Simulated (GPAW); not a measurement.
Band structure of GeSe (Pnma, 8 atoms in the cell).

```xyz
8
Lattice="11.3686 0.0000 0.0000 0.0000 3.8251 0.0000 0.0000 0.0000 4.7110" Properties=species:S:1:pos:R:3 pbc="T T T"
Ge     1.4677     0.9563     0.5606
Ge     9.9009     2.8688     4.1504
Ge     4.2166     2.8688     2.9161
Ge     7.1520     0.9563     1.7949
Se     9.6551     0.9563     2.4284
Se     1.7135     2.8688     2.2826
Se     7.3978     2.8688     0.0729
Se     3.9708     0.9563     4.6381
```

Level of theory: PBE, GPAW PAW datasets PBE (gpaw-data 1.0.1) (plane waves; GPAW 25.7.0).

Settings: mode = pw; ecut = 550 eV; xc = PBE; kpts = 1 3 3; mesh shift (steps) = 0 0 0; occupations.name = fermi-dirac; occupations.width = 0 eV; nbands = -6; convergence.bands = -4; symmetry.symmorphic = false; symmetry.tolerance = 0.0005; maxiter = 120; bandpath_npoints = 40.

The starting cell comes from a database of computed structures (which also holds hypothetical and non-ambient phases and stackings), without a prior relaxation at this level. Its lattice was rescaled by a random factor within 2.5 % of one.

Task: Predict the gap along the standard path and the places of the band edges.

Result: The gap along the path is 0.89 eV, direct at Γ to within 0.01 eV.

Levels in eV from the top of the valence band on the SCF mesh, bands 17 to 24:
```tsv
point	17	18	19	20	21	22	23	24
Γ	-1.31	-0.95	-0.80	0.00	0.89	2.33	2.51	2.53
X	-1.62	-1.62	-1.29	-1.29	0.99	0.99	1.40	1.40
S	-1.76	-1.76	-1.32	-1.32	2.80	2.80	2.92	2.92
Y	-1.01	-1.01	-0.48	-0.48	1.38	1.38	1.96	1.96
Z	-1.48	-1.48	-0.39	-0.39	2.05	2.05	2.37	2.37
U	-1.62	-1.62	-1.62	-1.62	1.42	1.42	1.42	1.42
R	-1.33	-1.33	-1.33	-1.33	2.58	2.58	2.58	2.58
T	-0.77	-0.77	-0.54	-0.54	1.42	1.42	1.85	1.85
```
